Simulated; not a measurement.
# Ru vacancy + Cr on the Ru site (V_Ru+Cr_Ru) (hcp Ru host)

Computed with PBE, PAW (plane waves to 420 eV). Cell and caveats: 48-site cell; 4×4×4 shifted k-points; start: the Ru site; Ru 2.66 Å away; no Hubbard U; not converged in cell size; the relaxation kept the symmetry of the starting site; relaxed from one start, so a lower configuration may exist; flagged in the runs: a host that isn't quite at rest in this cell.

Neighbours after relaxation, in Å: of the emptied site: Ru 2.61, Ru 2.61, Ru 2.63, Ru 2.63, Ru 2.64, Cr 2.66, Ru 2.68, Ru 2.68 (the shell may go on); of the Cr atom: Ru 2.62, Ru 2.62, Ru 2.63, Ru 2.63, Ru 2.63, Ru 2.64, Ru 2.64, Ru 2.71 (the shell may go on).

Formation energies E_f are those of the neutral cell. Chemical conditions: host crystal and elements as references (Δμ(Ru) = 0.00 eV, Δμ(Cr) = 0.00 eV; Cr taken from its element, since no compound that bounds it was computed at this level; only phases computed here count, gases as isolated molecules at 0 K). Reference phases: Cr: bcc Cr, antiferromagnetic, Ru: hcp Ru.

The name describes the start; the neighbours show where the atoms ended.

```json
[
 {"charge": "0", "moment (μB)": "0.0", "largest move off a lattice site (Å)": "0.07", "E_f, host crystal and elements as references (eV)": "2.79"}
]
```

Starting moments that weren't kept: charge 0 began with 4 μB and ended with 0.0.

Flagged in the runs: a host that isn't quite at rest in this cell.

All states together cost roughly 5 core-hours.
